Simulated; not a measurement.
End structure of SiH4 on the (101) surface of alpha cristobalite (a metastable polymorph) (every outer O closed by H; a constructed slab, bottom: O), one in a cell of 44 Å², started at the site 'top H':

Host crystal: alpha cristobalite, with a band gap (PBE, scalar-relativistic without spin-orbit coupling).

```
CELL_PARAMETERS angstrom
      5.08305     0.00000     0.00000
      0.00000     8.73100     0.00000
      0.00000     0.00000    29.00000
ATOMIC_POSITIONS crystal
  O  0.84025 0.17078 0.36023
  O  0.19192 0.45773 0.36063
  Si 0.79745 0.09103 0.41061
  O  0.82663 0.90518 0.40492
  Si 0.27273 0.53864 0.41033
  O  0.50006 0.12098 0.42955
  O  0.52545 0.65126 0.40328
  O  0.02191 0.63473 0.42838
  O  0.00162 0.16350 0.44839
  Si 0.76255 0.74240 0.42992
  O  0.33595 0.40523 0.44813
  Si 0.29806 0.22320 0.45987
  O  0.68036 0.77351 0.48314
  O  0.35757 0.19800 0.51423
  Si 0.64612 0.74858 0.53790
  O  0.69563 0.56886 0.54976
  Si 0.26289 0.22972 0.56697
  O  0.34803 0.79852 0.55139
  O  0.49342 0.32384 0.59390
  O  0.99195 0.32793 0.56661
  O  0.84644 0.86251 0.56544
  Si 0.75276 0.43208 0.58707
  O  0.21465 0.06424 0.59223
  Si 0.14207 0.88366 0.58582
  O  0.82215 0.50557 0.63742
  O  0.13117 0.79469 0.63596
  H  0.95283 0.26135 0.35900
  H  0.33628 0.43826 0.33958
  H  0.93856 0.59509 0.63782
  H  0.29045 0.79115 0.65467
  Si 0.49985 0.60000 0.72420
  H  0.54014 0.73909 0.69443
  H  0.34940 0.65094 0.76579
  H  0.34368 0.48377 0.69845
  H  0.76214 0.54089 0.73841
```

Set-up: 35 atoms, 9.2 Å thick at the start with caps and adatoms under the adsorbate (thin: gaps and levels are the slab's own); mesh 4x3x1; 0.01 eV smearing; dipole correction on; 15 atoms held, the rest relaxed; no symmetry held; no spin, no spin-orbit, no U. At the end no host atom lies within bonding distance. In D3-corrected PBE it is, or lies within 0.03 eV of, the lowest of the starts that converged.

A negative adsorption energy means that the adsorbate is more stable on the surface than in its reference.

### Question
Give the highest filled level below the top vacuum level at the level PBE with D3(BJ) dispersion.

### Answer
7.57 eV

### Question
What is the computed gap of the slab on its k-mesh (PBE with D3(BJ) dispersion)?

### Answer
5.55 eV

### Question
Give the adsorption energy against SiH4(g) at the level PBE with D3(BJ) dispersion.

### Answer
-0.26 eV

### Question
Predict the change of the step from the bottom to the top vacuum level, against the clean slab from PBE with D3(BJ) dispersion.

### Answer
-0.070 eV
